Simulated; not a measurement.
Start of a relaxation of (GaAs)2/(ZnSe)4 zinc blende (110) superlattice on GaAs (the substrate's cell is 0.1 % off cubic on its mesh, so the two in-plane strains differ):

```
CELL_PARAMETERS angstrom
      4.06417     0.00000     0.00000
      0.00000     5.74176     0.00000
      0.00000     0.00000    12.16847
ATOMIC_POSITIONS crystal
  Ga 0.00000 0.00000 0.00000
  As 0.50000 0.25000 0.00000
  Ga 0.50000 0.50000 0.16700
  As 0.00000 0.75000 0.16700
  Zn 0.00000 0.00000 0.33375
  Se 0.50000 0.25000 0.33375
  Zn 0.50000 0.50000 0.50025
  Se 0.00000 0.75000 0.50025
  Zn 0.00000 0.00000 0.66675
  Se 0.50000 0.25000 0.66675
  Zn 0.50000 0.50000 0.83325
  Se 0.00000 0.75000 0.83325
```

All values below come from PBE (plane waves to 420 eV, PAW). Scalar-relativistic, without spin–orbit coupling. Its k-point mesh 8×6×3, Fermi–Dirac width 0.01 eV.

Held fixed: cell quantities a, b, angles; free forces relaxed under 0.02 eV/Å.

Question: What does it relax into, and how much energy is released?

Answer: The energy falls by 0.062 eV, and the end has space group Pmn2_1, which the start had and the run cannot lower.

```
CELL_PARAMETERS angstrom
      4.06417     0.00000     0.00000
      0.00000     5.74176     0.00000
      0.00000     0.00000    12.18117
ATOMIC_POSITIONS crystal
  Ga 0.00000 0.99417 0.00591
  As 0.50000 0.23880 0.99817
  Ga 0.50000 0.49417 0.16108
  As 0.00000 0.73880 0.16883
  Zn 0.00000 0.99615 0.32973
  Se 0.50000 0.25299 0.33443
  Zn 0.50000 0.50951 0.50006
  Se 0.00000 0.75837 0.50123
  Zn 0.00000 0.00951 0.66694
  Se 0.50000 0.25837 0.66576
  Zn 0.50000 0.49615 0.83726
  Se 0.00000 0.75299 0.83256
```
